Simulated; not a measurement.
Given:

```
BaZrO3
1.0
    4.27789     0.00000     0.00000
    0.00000     4.27789     0.00000
    0.00000     0.00000     4.20078
Ba Zr O
1 1 3
Direct
  0.00000   0.00000   0.00000
  0.50000   0.50000   0.50000
  0.50000   0.00000   0.50000
  0.00000   0.50000   0.50000
  0.50000   0.50000   0.00000
```

No spin polarisation.

Method: PBE, PAW, cutoff 420 eV, spin-orbit coupling left out. k-mesh 8×8×8 (Γ-centred); smearing 0.05 eV (Fermi–Dirac).

Task: Predict the in-plane stress, electron mass and band gap.

Result: 
- Mean in-plane stress (compression positive) = -3.7 GPa
- Electron mass = 2.8 mₑ out of plane, 0.37 mₑ in plane (at Γ)
- Band gap = 3.08 eV

The cells carry an imposed strain or load. Masses are band curvatures over ±0.01 Å⁻¹ around the edge. Stability against distortions was not tested. The cell was made from BaZrO3 in the cubic perovskite structure (space group Pm-3m, No. 221) by this change: biaxial strain +1.20 %, plane normal [001], relaxed out of plane.
